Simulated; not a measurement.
# Evanescent states of CaO (Fm-3m, rock salt, 8 atoms a cell, 13.7 Å³ an atom) along the normal of (010)

Calculation: r2SCAN (plane waves, PAW).

The gap is the functional's own. No spin-orbit coupling.

Energies count from the valence-band top; κ is the least over a 6×4 mesh across the current. Γ is that of the 8-atom cell, onto which other points of the primitive cell's zone fold: from 3.10 eV up, the slowest states belong to the conduction-band valleys at the X points that lie across the current.

| E (eV) | κ (1/Å) | where |
|---|---|---|
| 0.10 | 0.096 | Γ |
| 0.30 | 0.161 | Γ |
| 0.50 | 0.202 | Γ |
| 0.70 | 0.232 | Γ |
| 0.90 | 0.255 | Γ |
| 1.10 | 0.273 | Γ |
| 1.30 | 0.288 | Γ |
| 1.50 | 0.301 | Γ |
| 1.70 | 0.311 | Γ |
| 1.90 | 0.318 | Γ |
| 2.10 | 0.325 | Γ |
| 2.30 | 0.329 | Γ |
| 2.50 | 0.332 | Γ |
| 2.70 | 0.333 | Γ |
| 2.90 | 0.334 | Γ |
| 3.10 | 0.327 | Γ |
| 3.30 | 0.300 | Γ |
| 3.50 | 0.268 | Γ |
| 3.70 | 0.230 | Γ |
| 3.90 | 0.180 | Γ |
| 4.10 | 0.104 | Γ |

Question: How thick must the barrier be to attenuate the transmission by 10^4 when the electrodes' Fermi level lies at 0.30 eV, and what attenuation does that film give at 4.10 eV?

Answer: d = 4 ln 10 / (2 × 0.161) = 28.6 Å. At 4.10 eV it gives 4 × 0.104/0.161 = 2.6 decades.
